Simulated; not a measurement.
Start from CsSnBr3 in the cubic perovskite structure (space group Pm-3m, No. 221).

```xyz
5
Lattice="5.7645 0.0000 0.0000 0.0000 5.7645 0.0000 0.0000 0.0000 5.7645" Properties=species:S:1:pos:R:3 pbc="T T T"
Cs     0.0000     0.0000     0.0000
Sn     2.8823     2.8823     2.8823
Br     0.0000     2.8823     2.8823
Br     2.8823     2.8823     0.0000
Br     2.8823     0.0000     2.8823
```

The other end (x = 1) is LiSnBr3 in the cubic perovskite structure (space group Pm-3m, No. 221; a hypothetical phase, not in the database extracts checked): 37.22 Å³/atom, gap 0.10 eV; this end may not be an ambient phase.

Computed with PBEsol, no SOC.

Base values:

| Property | Value |
|---|---|
| Volume per atom | 38.31 Å³ |
| Band gap | 0.22 eV |

One thing is altered: a fraction x = 0.5 of the Cs sites is given to Li, ordered in a cell of 10 atoms (starting symmetry P4/mmm) and fully relaxed.

Starting cell:

```xyz
10
Lattice="-5.7371 0.0000 0.0000 0.0000 -5.7371 0.0000 0.0000 0.0000 11.4743" Properties=species:S:1:pos:R:3 pbc="T T T"
Li     0.0000     0.0000     0.0000
Cs     0.0000     0.0000     5.7371
Sn    -2.8686    -2.8686     2.8686
Sn    -2.8686    -2.8686     8.6057
Br     0.0000    -2.8686     2.8686
Br     0.0000    -2.8686     8.6057
Br    -2.8686    -2.8686     0.0000
Br    -2.8686    -2.8686     5.7371
Br    -2.8686     0.0000     2.8686
Br    -2.8686     0.0000     8.6057
```

What happens to the volume per atom?

The volume per atom falls by 0.60 Å³ to 37.71 Å³.

Estimate the effect on the band gap.

The band gap drops by 0.01 eV, from 0.22 eV to 0.21 eV.

These are small ordered cells, not random alloys; other orderings at the same x differ. No phonon test of stability was made. Many cubic perovskites are stable only at high temperature; tilts and polar distortions were not tested. The zero or small gap of CsLiSn2Br6, CsSnBr3 and LiSnBr3 can change with the level of theory.
